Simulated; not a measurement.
Consider CsVN₂ (space group Fd-3m, No. 227; a = 8.3179 Å; a cell from a computed database, its experimental status unchecked).

Calculations: r2SCAN, scalar-relativistic without spin-orbit coupling, earlier PAW set.

For the base:

The electron mass is 0.14, 1.1 mₑ (at Γ). The smallest direct gap comes out as 0.79 eV.

Perturbation: Na takes the place of Cs on all its sites, then cell and atoms are relaxed.

Tabulated Pauling electronegativity and covalent radius: Cs 0.79, 2.44 Å; Na 0.93, 1.66 Å.

### Question
Estimate the effect on the electron mass and smallest direct gap.

### Answer
The electron mass (degenerate bands, along [100]) changes from 0.14, 1.1 mₑ (at Γ) to 0.14, 1.2 mₑ (at Γ); the smallest direct gap increases by 0.03 eV (0.79 eV → 0.82 eV).

Effective masses come from finite differences of ±0.01 Å⁻¹. Whether these cells are dynamically stable was not tested. As relaxed here, NaVN2 is a hypothetical phase, not in the database extracts checked. Seeded moments were not kept for Cs → Na and the base. The final runs are not spin-polarised.
